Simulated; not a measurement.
Convergence series on Hf3N4 (I-43d, 14 atoms in the cell)

```xyz
14
Lattice="-3.2927 3.2927 3.2927 3.2927 -3.2927 3.2927 3.2927 3.2927 -3.2927" Properties=species:S:1:pos:R:3 pbc="T T T"
Hf    -1.6464     2.4696     3.2927
Hf     0.8232     3.2927     1.6464
Hf     1.6464     0.8232     3.2927
Hf     2.4696     3.2927    -1.6464
Hf     3.2927    -1.6464     2.4696
Hf     3.2927     1.6464     0.8232
N      0.4401     3.7329    -0.4401
N      2.0865     1.2063    -1.2063
N      2.8526     2.8526     2.8526
N      1.2063    -1.2063     2.0865
N      3.7329    -0.4401     0.4401
N     -1.2063     2.0865     1.2063
N     -0.4401     0.4401     3.7329
N      1.2063     1.2063     1.2063
```

Computed with PBE0, PAW files made with PBE (plane waves).

The starting cell comes from a database of computed structures (which also holds hypothetical and non-ambient phases and stackings), without a prior relaxation at this level. Its lattice was rescaled by a random factor within 2.5 % of one. Spin-orbit coupling is off. In the base run, with a pressure of about 16 GPa the cell is away from its equilibrium volume at this level. The program's pressure includes its estimate of the finite-basis (Pulay) stress.

Held fixed: basis.ecutwfc = 420 eV; hamiltonian.xc = pbe0; hamiltonian.pseudopotentials = {kind: paw} (the program's default PAW files); scf.occupations.method = fixed.

ΔF is the free energy per atom less that of the last row (4 4 4).

```json
[
 {"kpoints.mp_grid.grid": "1 1 1", "ΔF (meV/atom)": "631.7", "pressure (GPa)": "26.92", "largest force (eV/Å)": "0.687", "gap on the mesh (eV)": "2.610", "k-points": "1", "iterations": "26"},
 {"kpoints.mp_grid.grid": "2 2 2", "ΔF (meV/atom)": "7.0", "pressure (GPa)": "15.96", "largest force (eV/Å)": "0.282", "gap on the mesh (eV)": "2.647", "k-points": "3", "iterations": "23"},
 {"kpoints.mp_grid.grid": "3 3 3", "ΔF (meV/atom)": "0.35", "pressure (GPa)": "15.91", "largest force (eV/Å)": "0.289", "gap on the mesh (eV)": "2.620", "k-points": "4", "iterations": "23"},
 {"kpoints.mp_grid.grid": "4 4 4", "ΔF (meV/atom)": "0.00", "pressure (GPa)": "15.90", "largest force (eV/Å)": "0.290", "gap on the mesh (eV)": "2.615", "k-points": "8", "iterations": "23"}
]
```

Energy within 1 meV/atom of the last row: from kpoints.mp_grid.grid = 3 3 3 on; the one before it is off by 7.0 meV/atom. Only the last setting checks this, so the series should go further.

Largest force within 0.01 eV/Å of the last row: from kpoints.mp_grid.grid = 2 2 2 on; the one before it is off by 0.40 eV/Å. The value it settles on is 0.290 eV/Å at this level of theory and with the other settings as held.

The gap is read on the k-point mesh of the run and can differ from the gap over the whole zone at this level.

Keys are those of the program.
